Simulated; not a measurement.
Levels about the gap of amorphous Si$_{28}$O$_{28}$C$_{14}$ (70 atoms in a cell of 1029 Å³, 2.26 g/cm³; zone centre alone, so wide bands show as single levels with stretches between that a denser mesh fills), at the geometry that PBE relaxed, where it gives 0.0 GPa on a denser mesh. The participation number counts the atoms over which a state spreads; weights are charges in smoothed Voronoi cells. The levels come from a single point, so bond lengths are those of that geometry. Method of the levels: PBE, scalar-relativistic without spin-orbit coupling. Sampling: the zone centre alone; Fermi-Dirac width 0.02 eV; no spin polarisation. At PBE the levels at the filled edge of the gap are localised (band-tail or defect states), and the nearest spread-out levels lie 0.8 eV apart at the zone centre. Bands can disperse away from the zone centre, so this spacing is a value of this cell and mesh.

It comes from a melt-quench run on a machine-learned potential (CHGNet), relaxed afterwards by DFT. O atoms were pushed apart under 1.9 Å during the dynamics, to hinder bonds among them. The hot cell started wider than the set density and was brought back towards it in steps. It is the lowest in DFT energy of 2 quenches. It is a model cell: composition and starting density were chosen by hand, and all elements were melted together. No dispersion term was used. Its density started from a set value of 2.14 and ended at 2.26 g/cm³. The simulated quench (nominally 200 K/ps over its main leg) is rapid and tends to freeze in more defects than a deposited or slowly cooled glass has. One small periodic cell is one sample of the glass; other quenches scatter about these values. Volume and shape were free in the relaxation. On a 2×2×2 Γ-centred mesh force components of up to 0.23 eV/Å stay, since the relaxation ran on the zone centre alone.

| E - E(highest filled), eV | filling | participation number | largest on | weight Si | weight C | weight O |
|---|---|---|---|---|---|---|
| -1.60 | filled | 8.6 | Si, 3 neighbours | 0.48 | 0.28 | 0.25 |
| -1.28 | filled | 18.8 | C, 3 neighbours | 0.44 | 0.35 | 0.21 |
| -1.23 | filled | 12.7 | C, 3 neighbours | 0.32 | 0.50 | 0.18 |
| -0.77 | filled | 12.3 | Si, 4 neighbours | 0.61 | 0.23 | 0.17 |
| -0.36 | filled | 15.2 | Si, 3 neighbours | 0.44 | 0.42 | 0.14 |
| -0.11 | filled | 6.3 | Si, 3 neighbours | 0.65 | 0.14 | 0.22 |
| 0.00 | filled | 6.1 | Si, 3 neighbours | 0.58 | 0.22 | 0.20 |
| 0.41 | empty | 16.3 | Si, 3 neighbours | 0.42 | 0.40 | 0.18 |
| 0.55 | empty | 18.8 | Si, 3 neighbours | 0.54 | 0.28 | 0.18 |
| 0.72 | empty | 13.7 | Si, 3 neighbours | 0.52 | 0.27 | 0.21 |
| 0.85 | empty | 7.0 | Si, 3 neighbours | 0.59 | 0.15 | 0.26 |
| 1.16 | empty | 16.4 | Si, 3 neighbours | 0.60 | 0.11 | 0.28 |
| 1.35 | empty | 20.0 | Si, 3 neighbours | 0.62 | 0.14 | 0.24 |
| 1.67 | empty | 11.8 | Si, 3 neighbours | 0.61 | 0.15 | 0.24 |

Most localised among these is the filled level at +0.00 eV, on a Si atom, which has 3 neighbours (O 1.73 Å, O 1.83 Å, C 1.98 Å).
